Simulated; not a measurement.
**Response to strain in VN**

The reference is VN in the rock salt structure (space group Fm-3m, No. 225; ferromagnetic; relaxed with 0.1 eV smearing).

```
CELL_PARAMETERS angstrom
      0.00000     2.05968     2.05968
      2.05968     0.00000     2.05968
      2.05968     2.05968     0.00000
ATOMIC_POSITIONS crystal
  N  0.00000 0.00000 0.00000
  V  0.50000 0.50000 0.50000
```

Cartesian axes are those of the cell as printed.

Strains are applied to the cell and any free atomic positions relax; under biaxial strain the out-of-plane vector relaxes too.

All numbers come from r2SCAN (PAW, no spin-orbit coupling), earlier PAW set.

Problem. Only one of these ends up magnetic. Which?
A) isotropic strain −1.30 %
B) isotropic strain −1.28 %
C) biaxial strain +3.17 %, plane normal [111], relaxed out of plane

Solution. C, biaxial strain +3.17 %, plane normal [111], relaxed out of plane. Computed: biaxial strain +3.17 %, plane normal [111], relaxed out of plane: ferromagnetic; isotropic strain −1.30 %: non-magnetic; isotropic strain −1.28 %: non-magnetic

Other magnetic orders, which the real material may have, were not ruled out. Stability against distortions was not tested. Starting moments died away, wholly or in part, for the base, isotropic strain −1.30 % and isotropic strain −1.28 %; another magnetic solution may exist.
